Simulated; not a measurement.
## Thickness series in hypothetical zinc blende HgO

Consider HgO in the zinc blende structure (space group F-43m, No. 216; a hypothetical phase, not in the database extracts checked).

```
CELL_PARAMETERS angstrom
      0.00000     2.64627     2.64627
      2.64627     0.00000     2.64627
      2.64627     2.64627     0.00000
ATOMIC_POSITIONS crystal
  O  0.75000 0.75000 0.75000
  Hg 0.00000 0.00000 0.00000
```

Cartesian axes are those of the cell as printed.

Free-standing slabs (2 atom(s) a layer) normal to [110] with 15 Å of vacuum; in-plane cell held at bulk.

Levels (PAW, earlier PAW set): PBE (420 eV, without spin-orbit coupling); PBEsol (420 eV, no spin-orbit coupling).

The base cell above is that of PBE; each level relaxes its own structures.

```csv
case,"band gap, PBE","band gap, PBEsol"
1 layer,1.68 eV,(withheld)
2 layers,1.51 eV,(withheld)
3 layers,1.23 eV,1.01 eV
4 layers,0.52 eV,0.25 eV
5 layers,0.31 eV,0.30 eV
6 layers,0.22 eV,0.22 eV
7 layers,0.18 eV,(withheld)
```

Q: What belongs in the blanks?

A: 
- 1 layer, band gap, PBEsol: 1.87 eV
- 2 layers, band gap, PBEsol: 1.77 eV
- 7 layers, band gap, PBEsol: 0.19 eV

The two levels differ by at most about 0.27 eV. They disagree on the order of 5 layers and 4 layers.

Spin-orbit coupling, missing from the scalar runs, can matter with Hg. Whether these cells are dynamically stable was not tested. All final runs are without spin polarisation. The zero or small gap of HgO can change with the level of theory.
